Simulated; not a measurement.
Surface energy of the (221) surface of fcc Pd in its 1x1 cell, outermost plane spacing 0.66 Å in the ideal cut, worked from total energies, which count from the potentials' own zero.

Level of theory: PBE (plane waves to 420 eV, PAW).

Model: 16-atom slab, 9.9 Å thick at the start (thin: gaps and levels are the slab's own), 13x5x1 mesh, Fermi-Dirac 0.1 eV, dipole correction, all atoms relaxed; start symmetry kept, larger cells not searched; no spin, no spin-orbit, no U.

```tsv
quantity	value
slab, Pd16	-111561.2730 eV
bulk cell, Pd, on the slab's in-plane mesh	-6972.8527 eV
area of one face	23.329 Å²
```

Q: What surface energy follows, as the mean over the slab's two faces?

A: the slab holds N = 16 bulk cells, so E(slab) − N·E(bulk) = 4.371 eV. Divided by 2A = 46.66 Å² this is 93.7 meV/Å², and with 1 eV/Å² = 16.02 J/m², γ = 1.50 J/m².
